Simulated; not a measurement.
```
CELL_PARAMETERS angstrom
      3.61773     0.00000     0.00000
     -1.80887     3.13305     0.00000
      0.00000     0.00000    27.62000
ATOMIC_POSITIONS crystal
  S  0.66667 0.33333 0.32469
  Hf 0.00000 0.00000 0.37723
  S  0.33333 0.66667 0.43005
  Te 0.00000 0.00000 0.54542
  Mo 0.66667 0.33333 0.60961
  Te 0.00000 0.00000 0.67390
```

Levels used, each named beside its values: PBE+D3(BJ) (plane waves to 420 eV, PAW); PBE (plane waves to 420 eV, PAW); r2SCAN (plane waves to 500 eV, PAW); PBE+D3(BJ) with spin-orbit coupling (plane waves to 420 eV, PAW); HSE06 (plane waves to 420 eV, PAW). Geometries and values that name no level are of the first. Values not marked SOC have no spin–orbit coupling; the runs are not spin-polarised. Its k-point mesh 9×9×1, Fermi–Dirac width 0.01 eV. HSE06 ran on meshes of its own (9×9×1); its edges and gaps are taken over the mesh and over extra points off it, mostly where PBE has its edges. A dipole correction is on.

Problem. Name the layers and their stacking, and give its binding, gap and band alignment.

Solution. MoTe2 (1×1) on HfS2 (1×1), started at parallel, shifted by (1/3,2/3) (HfS2 octahedral (1T); MoTe2 trigonal-prismatic (1H); facing atoms over hollows or bridges; layers strained to one cell).
The step of the vacuum level across the stack (top less bottom) is -0.19 eV and the in-plane strain of MoTe2 against the same sheet relaxed alone is +3.3 %. The interaction energy of the frozen layers is -24.9 meV/Å² and the interaction energy without the D3 term at this geometry comes out as +4.6 meV/Å². The interaction energy at r2SCAN, without a dispersion term, at this geometry comes out as -0.6 meV/Å² and the r2SCAN gap over the mesh and listed points off it comes out as 0.02 eV. The spacing and interaction energy when relaxed at plain PBE (a flat surface, so the spacing is loose) is 4.3 Å and -0.7 meV/Å² and the PBE gap over the mesh and listed points off it is closed. The HSE06 gap at the same geometry is 0.21 eV and the PBE+SOC gap at the same geometry comes out as closed or nearly so. The valence and conduction offsets, upper less lower, from the shift of the potential inside the sheets is +1.15 and +0.87 eV, the pair of offsets from the separate layers' vacuum levels is +1.37 and +1.09 eV and the alignment is type II (staggered) at HSE06, where a gap is open; at PBE the gap is closed, as the valence edge of MoTe2 meets or overlaps the conduction edge of HfS2.
